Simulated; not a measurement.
Sn, response to strain

Base system: Sn in the diamond structure (space group Fd-3m, No. 227).

```yaml
crystal:
  lattice:
    - [0.00000, 3.28324, 3.28324]
    - [3.28324, 0.00000, 3.28324]
    - [3.28324, 3.28324, 0.00000]
  atoms:
    - { symbol: Sn, position: [0.00000, 0.00000, 0.00000] }
    - { symbol: Sn, position: [0.25000, 0.25000, 0.25000] }
```

Cartesian axes are those of the cell as printed.

Strains are applied to the cell and any free atomic positions relax; under biaxial strain the out-of-plane vector relaxes too.

Computed with r2SCAN, PAW, 500 eV (without spin-orbit coupling).

Candidates:
(a) biaxial strain −1.67 %, plane normal [111], relaxed out of plane
(b) biaxial strain −2.50 %, plane normal [111], relaxed out of plane
(c) biaxial strain −0.42 %, plane normal [111], relaxed out of plane
(d) biaxial strain −2.08 %, plane normal [111], relaxed out of plane
(e) biaxial strain −1.25 %, plane normal [111], relaxed out of plane

Notes on the quantities. energy relative to the base: free energy F.

**Question.** Order them by energy relative to the base, lowest first.

**Answer.** (c) biaxial strain −0.42 %, plane normal [111], relaxed out of plane (+0.4 meV/atom), (e) biaxial strain −1.25 %, plane normal [111], relaxed out of plane (+3.4 meV/atom), (a) biaxial strain −1.67 %, plane normal [111], relaxed out of plane (+6.1 meV/atom), (d) biaxial strain −2.08 %, plane normal [111], relaxed out of plane (+9.6 meV/atom), (b) biaxial strain −2.50 %, plane normal [111], relaxed out of plane (+14 meV/atom)

Stability against distortions was not tested.
